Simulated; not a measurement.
Consider this model of amorphous Ti10Al12O38.

```xyz
60
Lattice="9.0277 0.0000 0.0000 0.0000 9.0277 0.0000 0.0000 0.0000 9.0277" Properties=species:S:1:pos:R:3 pbc="T T T"
Ti     0.0716     5.5905     8.3396
Ti     0.1642     4.6865     2.3839
Ti     0.0230     8.2277     3.4176
Ti     6.1331     3.7125     3.2648
Ti     5.7913     2.7260     6.5811
Ti     3.3975     1.0509     6.2406
Ti     8.2836     4.1623     5.9875
Ti     0.9322     2.4408     4.2303
Ti     5.3464     5.5907     8.5899
Ti     1.7032     0.6972     0.6004
Al     2.2245     6.9303     0.8310
Al     4.2085     6.8537     6.4086
Al     4.4025     2.3613     0.2404
Al     3.2348     4.2092     2.0200
Al     4.8604     8.6554     1.1792
Al     4.5382     6.5492     3.2833
Al     5.9485     0.3104     4.0010
Al     7.3816     7.5805     6.2837
Al     7.6927     1.3722     1.7975
Al     7.1027     6.8115     1.7760
Al     8.7789     1.3940     7.5228
Al     1.2331     8.1885     6.7599
O      4.1258     2.2866     7.4969
O      0.1488     3.9116     7.6463
O      3.7703     5.9065     7.8733
O      6.1079     4.3172     7.4765
O      3.1038     8.2694     6.3861
O      1.2329     5.2855     0.8760
O      2.8206     2.0434     1.0265
O      7.0466     1.8963     7.3771
O      5.8445     7.1474     7.0080
O      5.0863     1.0839     5.4316
O      3.2486     8.4560     0.4328
O      7.2263     8.2748     4.6472
O      4.5381     4.0729     0.6882
O      8.8860     1.3585     0.3725
O      8.3195     6.0032     6.4990
O      8.5076     8.6715     7.0983
O      6.4927     1.7704     3.1485
O      3.2832     6.0430     2.0916
O      4.3946     3.5924     3.2562
O      6.1070     5.6746     2.8789
O      5.5963     7.1077     0.7531
O      6.6134     3.6700     5.0859
O      1.6996     3.6313     2.7751
O      4.1085     6.1512     4.8739
O      0.1446     1.1921     3.1188
O      1.3349     7.0294     8.1523
O      2.4888     1.7984     4.9021
O      1.6205     0.8552     7.6161
O      8.6325     6.4093     2.8313
O      0.9070     8.0057     4.9387
O      5.5872     1.1776     0.7477
O      7.4706     8.5702     2.0554
O      1.2378     8.2232     1.7836
O      0.1481     4.2975     4.4151
O      4.8035     8.3514     2.9982
O      9.0250     2.2475     5.8197
O      7.8456     3.4997     2.0402
O      7.6509     5.8203     0.3494
```

The numbers are results of PBE, scalar-relativistic without spin-orbit coupling (plane waves to 420 eV, PAW), not measurements.

The cell was made by melting and quenching with the CHGNet potential and then relaxed with DFT. O atoms were pushed apart under 1.9 Å during the dynamics, to hinder bonds among them. It is the lowest in DFT energy of 2 quenches. It is a model cell: composition and starting density were chosen by hand, and all elements were melted together. No dispersion term was used. Its density started from a set value of 3.15 and ended at 3.18 g/cm³. The simulated quench (nominally 140 K/ps over its main leg) is rapid and tends to freeze in more defects than a deposited or slowly cooled glass has. One small periodic cell is one sample of the glass; other quenches scatter about these values. The volume was free in the relaxation, at fixed shape. Stress components on the final sampling reach 1.8 GPa.

Neighbours within Ti-Ti 3.12 Å, Ti-Al 2.89 Å, Ti-O 2.50 Å, Al-Al 2.66 Å, Al-O 2.20 Å, O-O 1.58 Å count as bonded. Two cations that share two anions don't count as bonded, nor two that share one unless they lie closer than Ti-Ti 3.04 Å, Ti-Al 2.81 Å, Al-Al 2.59 Å.

### Question
Give the coordination numbers, mean bond lengths and angles.

### Answer

The mean coordination of Ti by anions comes out as 5.20 (8 with 5, 2 with 6); 2 close contacts or bonds to cations besides. The mean coordination of Al by anions is 4.42 (7 with 4, 5 with 5) and the mean coordination of O is 2.76 (10 with 2, 27 with 3, 1 with 4). The mean Al-O bond comes out as 1.838 Å (spread 0.074 Å, 53 counted) and the mean Ti-O bond is 1.953 Å (spread 0.143 Å, 52 counted). The mean Ti-Ti close contact is 2.937 Å (spread 0.000 Å, 1 counted) and the bond angle at Ti is mean 104.4°, spread 27.4°. The bond angle at Al is mean 107.8°, spread 22.2°. The bond angle at O is mean 118.7°, spread 18.2°.

### Question
List the pairs of like atoms that count as bonded by the rules above.

### Answer
Ti5-Ti7 (2.94 Å).

### Question
What Bader charges do the atoms carry, from a run on the zone centre alone?

### Answer
Means (range): Ti +2.22 e (+2.17 to +2.25), Al +2.53 e (+2.52 to +2.55), O -1.38 e (-1.70 to -1.04).
```tsv
atom	charge (e)
Ti1	+2.21
Ti2	+2.21
Ti3	+2.25
Ti4	+2.23
Ti5	+2.17
Ti6	+2.23
Ti7	+2.21
Ti8	+2.22
Ti9	+2.24
Ti10	+2.23
Al11	+2.54
Al12	+2.53
Al13	+2.52
Al14	+2.53
Al15	+2.52
Al16	+2.52
Al17	+2.53
Al18	+2.53
Al19	+2.54
Al20	+2.54
Al21	+2.55
Al22	+2.54
O23	-1.35
O24	-1.10
O25	-1.24
O26	-1.12
O27	-1.43
O28	-1.34
O29	-1.33
O30	-1.15
O31	-1.60
O32	-1.34
O33	-1.51
O34	-1.58
O35	-1.55
O36	-1.47
O37	-1.34
O38	-1.67
O39	-1.51
O40	-1.68
O41	-1.20
O42	-1.52
O43	-1.50
O44	-1.17
O45	-1.31
O46	-1.65
O47	-1.27
O48	-1.48
O49	-1.04
O50	-1.46
O51	-1.27
O52	-1.23
O53	-1.66
O54	-1.56
O55	-1.32
O56	-1.11
O57	-1.70
O58	-1.26
O59	-1.23
O60	-1.31
```
